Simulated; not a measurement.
Consider a 32-atom cell of (Al,Lu)N started in the wurtzite structure, site fractions Al 0.500, Lu 0.500, short-range order 0.00 among the nearest mixed sites of the first mixed sublattice (0 is random, a negative value favours unlike neighbours), space group P1 at the end. Its start:

```
CELL_PARAMETERS angstrom
     -0.00625    -5.94709    -5.38625
     -0.00328     5.88920    -5.32369
      6.79578     0.03065     5.36093
ATOMIC_POSITIONS crystal
  Al 0.66842 0.33935 0.50743
  Al 0.27822 0.44336 0.25448
  Lu 0.81821 0.98491 0.24821
  Lu 0.40496 0.09630 0.00284
  Lu 0.55745 0.71665 0.74218
  Al 0.03360 0.20534 0.76049
  Lu 0.16335 0.82628 0.49276
  Al 0.92808 0.56906 0.99625
  Al 0.20160 0.04125 0.24047
  Al 0.85286 0.17648 0.00349
  Lu 0.31371 0.65705 0.99454
  Al 0.95956 0.78465 0.76250
  Al 0.07518 0.41804 0.51347
  Lu 0.59959 0.92783 0.49320
  Lu 0.71618 0.53563 0.25461
  Lu 0.46304 0.30192 0.74329
  N  0.46002 0.14646 0.46723
  N  0.08842 0.25859 0.26039
  N  0.61399 0.77057 0.23095
  N  0.19931 0.89786 0.00145
  N  0.32993 0.52356 0.72772
  N  0.87251 0.01156 0.77378
  N  0.98341 0.63682 0.53339
  N  0.75662 0.38733 0.99968
  N  0.50782 0.36672 0.28264
  N  0.12757 0.44239 0.00788
  N  0.65257 0.01009 0.99074
  N  0.23924 0.11841 0.74096
  N  0.38619 0.70503 0.46423
  N  0.89212 0.24623 0.53359
  N  0.02744 0.83242 0.21838
  N  0.78885 0.58184 0.75676
```

These are PBE (plane waves to 420 eV, PAW) values and carry that method's errors. No spin–orbit coupling; PBE gaps are too small against experiment. Its k-point mesh 4×4×4, Fermi–Dirac width 0.01 eV.

Question: Predict the alloy's volume, bond lengths and gap.

Answer: The volume per atom comes out as 13.44 Å³ and the Lu–N bonds (within 1.22 times the sum of covalent radii) is 2.265 Å on average, from 2.141 to 3.000 (36). The Al–N bonds (within 1.22 times the sum of covalent radii) is 1.962 Å on average, from 1.872 to 2.099 (32), the check of the structure type is not passed: over a tenth of the atoms count other neighbours than the ideal type within 1.2 times their shortest bond (scaled by covalent radii), so no mixing enthalpy is given and the PBE gap over the mesh and listed points off it comes out as 2.70 eV.
